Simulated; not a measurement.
Consider the following.

```yaml
crystal:
  lattice:
    - [0.04194, 2.45292, 2.45292]
    - [2.45292, 0.04194, 2.45292]
    - [2.49486, 2.49486, 0.00000]
  atoms:
    - { symbol: Y, position: [0.00000, 0.00000, 0.00000] }
    - { symbol: N, position: [0.50000, 0.50000, 0.50000] }
```

No spin polarisation.

Computed with PBE (PAW, scalar-relativistic without spin-orbit coupling). Settings: 12×12×12 k-points, 0.05 eV Fermi–Dirac smearing.

Question: Predict the stress (xx, yy, zz, yz, xz, xy; compression positive).

Answer: (0.07, 0.07, -0.11, 0.00, 0.00, -4.24) GPa.

Question: What gap character does the calculation give?

Answer: Indirect, Γ → X.

Question: What valence-band top at Γ (three highest levels, from the VBM) does the calculation give?

Answer: 0.00, -0.08, -0.15 eV.

Question: Estimate the band gap.

Answer: 0.13 eV.

The cells carry an imposed strain or load. Whether these cells are dynamically stable was not tested. The cell was made from YN in the rock salt structure (space group Fm-3m, No. 225) by this change: tensor shear ε_xy = +1.71 %. A zero or small gap of YN can be the functional's error rather than a property of the material.
